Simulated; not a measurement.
## Antifluorite Rb2S

Calculation: RPBE (plane waves, PAW).

Run with plane-wave cutoff 520 eV, 8×8×8 k mesh, Fermi–Dirac smearing 0.01 eV, scalar-relativistic PAW data made under PBE.

Cell (relaxed at this level):

```xyz
3
Lattice="0.0000 4.0093 4.0093 4.0093 0.0000 4.0093 4.0093 4.0093 0.0000" Properties=species:S:1:pos:R:3 pbc="T T T"
Rb     2.0046     2.0046     2.0046
Rb     6.0139     6.0139     6.0139
S      0.0000     0.0000     0.0000
```

- bulk modulus = 13.1 GPa
- band gap = 2.05 eV
- smallest direct gap on the k points sampled = 2.31 eV
- pressure derivative B′ of the bulk modulus = 4.4

Note: the cell is over a tenth larger than the published one: the level's own overestimate first of all, though another phase or state, or a fault of the published cell, is possible.

Spin–orbit coupling is not included.

Static lattice: no zero-point or thermal effects.

The result took about 30 core-seconds (a rough figure).

The program is an electronic-structure code.
